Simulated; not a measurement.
**BPO4: response to strain**

The reference is BPO4 (space group I-4, No. 82; a = 4.379 Å, c = 6.667 Å). Axes: x, y, z lie along a, b, c of the conventional cell.

Strains are applied to the cell and any free atomic positions relax; under stress the whole cell relaxes.

Levels (PAW): PBEsol (420 eV, no spin-orbit coupling); r2SCAN (500 eV, scalar-relativistic without spin-orbit coupling); HSE06 (420 eV, no spin-orbit coupling).

Band gaps by level, all at the geometries relaxed with PBEsol:

```tsv
case	PBEsol	r2SCAN	HSE06
base	7.33 eV	8.13 eV	9.39 eV
isotropic strain −0.40 %	7.37 eV	(withheld)	(withheld)
uniaxial stress, 8 GPa compression along x	7.30 eV	8.16 eV	(withheld)
strain tensor (xx, yy, zz, yz, xz, xy) = (+0.10, −0.87, −1.72, −1.31, −0.02, +0.72) %	7.34 eV	8.16 eV	(withheld)
```

**Question.** Complete the table.

**Answer.** 
- isotropic strain −0.40 %, r2SCAN: 8.19 eV
- isotropic strain −0.40 %, HSE06: 9.44 eV
- uniaxial stress, 8 GPa compression along x, HSE06: 9.43 eV
- strain tensor (xx, yy, zz, yz, xz, xy) = (+0.10, −0.87, −1.72, −1.31, −0.02, +0.72) %, HSE06: 9.42 eV

Single points use the geometry relaxed with PBEsol. HSE06 gaps are upper bounds (no full band path). Stability under load was not tested beyond the relaxation.
